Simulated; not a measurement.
Y3Si5 (space group P-62m, No. 189; a generated structure, with Y and Si put on the sites of a known structure type; not in the database extracts checked)

```cif
data_Si5Y3
_chemical_formula_sum 'Y3 Si5'
_space_group_name_H-M_alt 'P-62m'
_space_group_IT_number 189
_space_group_name_Hall 'P -6 -2'
_cell_length_a 6.59141
_cell_length_b 6.59141
_cell_length_c 4.18882
_cell_angle_alpha 90.000
_cell_angle_beta 90.000
_cell_angle_gamma 120.000
loop_
_atom_site_label
_atom_site_type_symbol
_atom_site_symmetry_multiplicity
_atom_site_Wyckoff_symbol
_atom_site_fract_x
_atom_site_fract_y
_atom_site_fract_z
_atom_site_occupancy
Y1 Y 3 f 0.00000 0.64755 0.00000 1
Si1 Si 2 d 0.33333 0.66667 0.50000 1
Si2 Si 3 g 0.72985 0.72985 0.50000 1
```

Computed with PBE (plane waves to 420 eV, PAW, spin-orbit coupling left out). Γ-centred 8×8×11 mesh, Fermi–Dirac width 0.05 eV.

| Item | Result |
|---|---|
| Volume per atom | 19.70 Å³ |
| Density | 4.29 g/cm³ |
| Band gap | zero |
| Total energy | -1841.322 eV/atom (σ→0; compares only within this code and set-up) |

Stability against distortions was not tested. All final runs are without spin polarisation. An odd electron count without spin: Y3Si5.

The program is a quantum-chemistry and plane-wave code.
